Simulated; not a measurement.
Y on the 1x1 (0001) surface of hexagonal WC (cut with top plane W), one in a 3x3 cell, energies for each (66.6 Å²). Energies are against an atom of hcp Y, without zero-point or thermal terms; each row is named by its start.

Host crystal: hexagonal WC, a metal or without a clear band gap (PBE).

The numbers are results of PBE (plane waves to 420 eV, PAW), not measurements.

Set-up: 64 atoms, 8.4 Å thick at the start under the adsorbate (thin: gaps and levels are the slab's own); mesh 4x4x1; 0.1 eV smearing; dipole correction on; 27 atoms held, the rest relaxed; each run with such symmetry as its start has; no spin, no spin-orbit, no U, no dispersion correction.

A negative adsorption energy means that the adsorbate is more stable on the surface than in its reference. Heights count from the host atoms within 0.3 Å of the top one.

| starting site | E_ads (eV) | height (Å) | nearest host atom (Å) | bonded to | Δ work function (eV) | lateral drift (Å) |
|---|---|---|---|---|---|---|
| top W | … | 2.48 | W 2.56 | 1 W (next W at 3.84 Å) | -1.94 | 0.0 |
| hollow W-W-W | … | 2.34 | W 2.93 | 3 W (no C directly beneath) | … | 0.0 |

**Question.** Fill in the missing entries.

**Answer.** 
- top W, E_ads (eV): 0.36
- hollow W-W-W, E_ads (eV): -0.08
- hollow W-W-W, Δ work function (eV): -2.16
